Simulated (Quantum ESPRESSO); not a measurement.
Input and output of a self-consistent single point for Ba2AlGa3 (Cm, 6 atoms in the cell) (Quantum ESPRESSO).

Method of the run: PBEsol, GBRV 1.5 ultrasoft (PBESOL) pseudopotentials (plane waves; Quantum ESPRESSO 7.5).

The change in words: lattice scaled by 0.97; ecutwfc: 50 Ry → 30 Ry; ecutrho: 250 Ry → 150 Ry. Reference geometry:
```xyz
6
Lattice="5.6688 -2.4724 0.0000 5.6688 2.4724 0.0000 -5.4056 0.0000 5.7034" Properties=species:S:1:pos:R:3 pbc="T T T"
Ba     7.4713     0.0000     1.0878
Ba    -1.5341     0.0000     4.6166
Al     4.2860     0.0000     2.3792
Ga     1.6557     0.0000     3.3232
Ga    -0.4164     0.0000     1.3499
Ga     6.3333     0.0000     4.3536
```

Reference input (self-consistent single point, DFT, PBEsol, plane waves, GBRV 1.5 ultrasoft (PBESOL) pseudopotentials): ecutwfc = 50 Ry; ecutrho = 250 Ry; occupations = smearing; smearing = cold; degauss = 0.0099958 Ry; potentials = {Ba: ba_pbesol_v1.uspp.F.UPF, Al: al_pbesol_v1.uspp.F.UPF, Ga: ga_pbesol_v1.4.uspp.F.UPF}; K_POINTS = automatic 4 4 3 0 0 0; conv_thr = 1e-10 Ry. This run's input differs from it in these lines:

```diff
@@ -12,4 +12,4 @@
   ntyp = 3,
-  ecutwfc = 50,
-  ecutrho = 250,
+  ecutwfc = 30,
+  ecutrho = 150,
   occupations = 'smearing',
@@ -26,5 +26,5 @@
 CELL_PARAMETERS {angstrom}
-   5.6687900000    -2.4724450000     0.0000000000
-   5.6687900000     2.4724450000     0.0000000000
-  -5.4056130000     0.0000000000     5.7034000000
+   5.4987260000    -2.3982720000     0.0000000000
+   5.4987260000     2.3982720000     0.0000000000
+  -5.2434450000     0.0000000000     5.5322980000
 ATOMIC_POSITIONS {crystal}
```

Log, with long lists cut:

```
     Self-consistent Calculation

     iteration #  1     ecut=    30.00 Ry     beta= 0.70

     negative rho (up, down):  1.732E-01 0.000E+00

     total energy              =   -1381.64964396 Ry
     estimated scf accuracy    <      16.13153577 Ry

     iteration #  2     ecut=    30.00 Ry     beta= 0.70

     negative rho (up, down):  1.730E-01 0.000E+00

     total energy              =   -1390.15252414 Ry
     estimated scf accuracy    <      17.46105564 Ry

     iteration #  3     ecut=    30.00 Ry     beta= 0.70

     negative rho (up, down):  1.742E-01 0.000E+00

     total energy              =   -1392.14572174 Ry
     estimated scf accuracy    <       1.17480016 Ry

   [... 9 blocks of this kind left out ...]

     iteration # 13     ecut=    30.00 Ry     beta= 0.70

     negative rho (up, down):  1.739E-01 0.000E+00

     total energy              =   -1392.15714072 Ry
     estimated scf accuracy    <          3.9E-10 Ry

     iteration # 14     ecut=    30.00 Ry     beta= 0.70

     negative rho (up, down):  1.739E-01 0.000E+00
     End of self-consistent calculation

     the Fermi energy is    10.4377 ev

!    total energy              =   -1392.15714072 Ry
     estimated scf accuracy    <          3.1E-11 Ry
     smearing contrib. (-TS)   =      -0.00006803 Ry
     internal energy E=F+TS    =   -1392.15707269 Ry

     convergence has been achieved in  14 iterations

     negative rho (up, down):  1.739E-01 0.000E+00

     Forces acting on atoms (cartesian axes, Ry/au):

     atom    1 type  1   force =     0.00306505    0.00000000   -0.00457008
     atom    2 type  1   force =    -0.00337380    0.00000000    0.00414865
     atom    3 type  2   force =    -0.00009480    0.00000000    0.00020644
     atom    4 type  3   force =     0.00030849    0.00000000    0.00048649
     atom    5 type  3   force =    -0.00090539    0.00000000   -0.00310671
   [... lines left out ...]
     Total force =     0.008875     Total SCF correction =     0.000025
   [... lines left out ...]

     negative rho (up, down):  1.739E-01 0.000E+00
          total   stress  (Ry/bohr**3)                   (kbar)     P=      -11.84
  -0.00008247   0.00000000   0.00002030          -12.13        0.00        2.99
   0.00000000  -0.00008062   0.00000000            0.00      -11.86        0.00
   0.00002030   0.00000000  -0.00007847            2.99        0.00      -11.54

   JOB DONE.
```

The run converged in 14 iterations. Against the reference run the free energy goes up by 52.4 meV/atom, the pressure goes from -2.39 to -1.18 GPa and the largest force goes from 0.130 to 0.141 eV/Å. These differences mix the compression with the basis-set error of the lower cutoff, so they aren't the response to compression alone: cutting the plane-wave basis raises the energy, and the pressure at 30 Ry holds a spurious (Pulay) part. The full log also holds: “c_bands:  1 eigenvalues not converged”.

The starting cell comes from a database of computed structures (which also holds hypothetical and non-ambient phases and stackings), without a prior relaxation at this level. For this run, on top of that: lattice scaled by 0.97.

Cost on one core of a shared machine: roughly 90 s.
